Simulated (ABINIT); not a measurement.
# Worked example: self-consistent single point of KF (I4mm, 2 atoms in the cell) in ABINIT

Method: PBE, norm-conserving pseudopotentials (PseudoDojo nc-sr-05 PBE standard) (plane waves; ABINIT).

Input:

```
# KF, PseudoDojo nc-sr-05 PBE standard
pp_dirpath "./"
pseudos "K.upf, F.upf"
acell 7.1846185123 7.1846185123 7.1846185123
rprim
        -0.0000000000    0.7071067812    0.7071067812
         0.7071067812    0.0000000000    0.7071067812
         0.7071067812    0.7071067812    0.0000000000
natom 2
ntypat 2
znucl 19 9
typat 1 2
xcart
         5.0802924703    5.0802924703    0.0944832794
         5.0802924703    5.0802924703    5.0802924703
ecut 1143 eV
ixc 11
occopt 3
tsmear 0.00183747
nband 13
kptopt 1
ngkpt 4 4 4
nshiftk 1
shiftk 0 0 0
nstep 50
tolvrs 1.0e-10
prtwf 0
prtden 0
```

Output (repeated stretches shortened):

```
 Symmetries : space group I4 m m (#107); Bravais tI (body-center tetrag.)

 -outvars: echo values of preprocessed input variables --------
            acell      7.1846185123E+00  7.1846185123E+00  7.1846185123E+00 Bohr
             ecut      4.20044789E+01 Hartree
              ixc          11
         kptrlatt        4    0    0      0    4    0      0    0    4
          kptrlen      2.87384740E+01
            natom           2
            nband          13
            ngfft          45      45      45
             nkpt          13
            nstep          50
             nsym           8
           ntypat           2
           occopt           3
            rprim     -0.0000000000E+00  7.0710678120E-01  7.0710678120E-01
                       7.0710678120E-01  0.0000000000E+00  7.0710678120E-01
                       7.0710678120E-01  7.0710678120E-01  0.0000000000E+00
          spgroup         107
           tolvrs      1.00000000E-10
           tsmear      1.83747000E-03 Hartree
            typat      1  2
             xred      9.2990000035E-03  9.2990000035E-03  9.9070099998E-01
                       4.9999999999E-01  4.9999999999E-01  4.9999999999E-01
            znucl       19.00000    9.00000

== DATASET  1 ==================================================================

 Exchange-correlation functional for the present dataset will be:
  GGA: Perdew-Burke-Ernzerhof functional - ixc=11
 Citation for XC functional:
  J.P.Perdew, K.Burke, M.Ernzerhof, PRL 77, 3865 (1996)

 Real(R)+Recip(G) space primitive vectors, cartesian coordinates (Bohr,Bohr^-1):
 R(1)=  0.0000000  5.0802925  5.0802925  G(1)= -0.0984195  0.0984195  0.0984195
 R(2)=  5.0802925  0.0000000  5.0802925  G(2)=  0.0984195 -0.0984195  0.0984195
 R(3)=  5.0802925  5.0802925  0.0000000  G(3)=  0.0984195  0.0984195 -0.0984195
 Unit cell volume ucvol=  2.6223831E+02 bohr^3
 Angles (23,13,12)=  6.00000000E+01  6.00000000E+01  6.00000000E+01 degrees

 getcut: wavevector=  0.0000  0.0000  0.0000  ngfft=  45  45  45
         ecut(hartree)=     42.004   => boxcut(ratio)=   2.09911

12 -101130 2 -1 2222                          pspcod,pspxc,lmax,lloc,mmax
     nproj     2     2     2

12 -101130 2 -1 832                           pspcod,pspxc,lmax,lloc,mmax
     nproj     2     2     1

   2.12801379E+02                                ecore*ucvol(ha*bohr**3)

_setup2: Arith. and geom. avg. npw (full set) are    3405.234    3405.206

--- !BeginCycle
solver: {iscf: 7, nstep: 50, nline: 4, wfoptalg: 0, }
tolerances: {tolvrs: 1.00E-10, }
...

     iter   Etot(hartree)      deltaE(h)  residm     vres2
 ETOT  1  -54.723051681555    -5.472E+01 5.697E-02 6.499E+02
 ETOT  2  -54.705876323898     1.718E-02 1.564E-02 5.800E+02
 ETOT  3  -54.818112390912    -1.122E-01 6.808E-03 4.552E+01
 ETOT  4  -54.824575692088    -6.463E-03 4.589E-03 3.911E-01
 ETOT  5  -54.824592317140    -1.663E-05 2.092E-03 7.992E-02
 ETOT  6  -54.824602846924    -1.053E-05 1.040E-03 3.967E-03
 ETOT  7  -54.824603338863    -4.919E-07 1.114E-03 3.683E-04
 ETOT  8  -54.824603375869    -3.701E-08 9.594E-04 8.350E-06
 ETOT  9  -54.824603376550    -6.806E-10 9.533E-04 7.037E-08
 ETOT 10  -54.824603376555    -5.379E-12 6.765E-04 1.357E-09
 ETOT 11  -54.824603376555     6.395E-13 6.070E-04 1.613E-10
 ETOT 12  -54.824603376554     4.334E-13 4.105E-04 1.455E-12

 At SCF step   12       vres2   =  1.46E-12 < tolvrs=  1.00E-10 =>converged.

 Cartesian components of stress tensor (hartree/bohr^3)
  sigma(1 1)= -2.23636597E-05  sigma(3 2)=  0.00000000E+00
  sigma(2 2)= -2.23636597E-05  sigma(3 1)=  0.00000000E+00
  sigma(3 3)= -2.63720832E-05  sigma(2 1)=  0.00000000E+00

 ----iterations are completed or convergence reached----

 reduced coordinates (array xred) for    2 atoms
       0.009299000004      0.009299000004      0.990700999980
       0.499999999992      0.499999999992      0.499999999992
 cartesian forces (eV/Angstrom) at end:
    1      0.00000000000000    -0.00000000000000    -0.07253371778471
    2     -0.00000000000000     0.00000000000000     0.07253371778471
 frms,max,avg= 4.1877361E-02 7.2533718E-02   0.000E+00  0.000E+00  3.417E-07 e/A
 length scales=  7.184618512300  7.184618512300  7.184618512300 bohr
              =  3.801936369123  3.801936369123  3.801936369123 angstroms
 Fermi (or HOMO) energy (hartree) =   0.17535   Average Vxc (hartree)=  -0.30891
 Eigenvalues (hartree) for nkpt=  13  k points:
 kpt#   1, nband= 13, wtk=  0.01563, kpt=  0.0000  0.0000  0.0000 (reduced coord)
  -0.96052   -0.68203   -0.34545   -0.34544   -0.34544    0.00103    0.00103    0.00106
   0.22530    0.39215    0.39228    0.39228    0.45109
      occupation numbers for kpt#   1
   2.00000    2.00000    2.00000    2.00000    2.00000    2.00000    2.00000    2.00000
   0.00000    0.00000    0.00000    0.00000    0.00000
 prteigrs : prtvol=0 or 1, do not print more k-points.

--- !EnergyTerms
comment             : Components of total free energy in Hartree
kinetic             :  2.65142310621248E+01
hartree             :  1.43015092496756E+01
xc                  : -1.20035358268045E+01
Ewald energy        : -3.60829144942375E+01
psp_core            :  8.11480889392376E-01
local_psp           : -5.00079258754660E+01
non_local_psp       :  1.64255161876111E+00
internal            : -5.48246033765541E+01
'-kT*entropy'       : -1.10738979201083E-15
total_energy        : -5.48246033765541E+01
total_energy_eV     : -1.49185332745167E+03
band_energy         : -5.44846861456154E+00
...

-Cartesian components of stress tensor (GPa)         [Pressure=  6.9727E-01 GPa]
- sigma(1 1)= -6.57961473E-01  sigma(3 2)=  0.00000000E+00
- sigma(2 2)= -6.57961473E-01  sigma(3 1)=  0.00000000E+00
- sigma(3 3)= -7.75893344E-01  sigma(2 1)=  0.00000000E+00

 Calculation completed.
```

The run converged in 12 iterations.

The starting cell has typed, rounded lattice constants, without a prior relaxation at this level. Its lattice was rescaled by up to half a per cent. One atom was moved a little off its site on purpose.
